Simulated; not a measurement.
Consider the following.

```yaml
crystal:
  lattice:
    - [4.00397, 0.00000, 0.00000]
    - [0.00000, 4.00397, 0.00000]
    - [0.00000, 0.00000, 3.98012]
  atoms:
    - { symbol: K, position: [0.00000, 0.00000, 0.00000] }
    - { symbol: Nb, position: [0.50000, 0.50000, 0.50000] }
    - { symbol: O, position: [0.00000, 0.50000, 0.50000] }
    - { symbol: O, position: [0.50000, 0.00000, 0.50000] }
    - { symbol: O, position: [0.50000, 0.50000, 0.00000] }
```

Method: PBEsol with spin-orbit coupling, rigid bands (plane waves, PAW). Condition of this run: biaxial stress xx = yy = -2 GPa (compression positive) (the target of the relaxation). Cell: cell and atoms relaxed with PBEsol, then loaded as said, with the atoms held by symmetry in the nonpolar perovskite arrangement (real KNbO₃ is ferroelectric at room temperature, with Nb off-centre).

**Question.** What conductivity effective mass do dilute electrons have at 300 K?

**Answer.** 0.45 (x), 0.45 (y), 0.47 (z) mₑ.

**Question.** What conductivity effective mass do dilute holes have at 300 K?

**Answer.** 1.90 (x), 1.90 (y), 2.3 (z) mₑ.

**Question.** And the band gap?

**Answer.** 1.47 eV at this level; semilocal functionals usually fall short of the measured gap.

Rigid bands, one relaxation time for all states, no polarons.
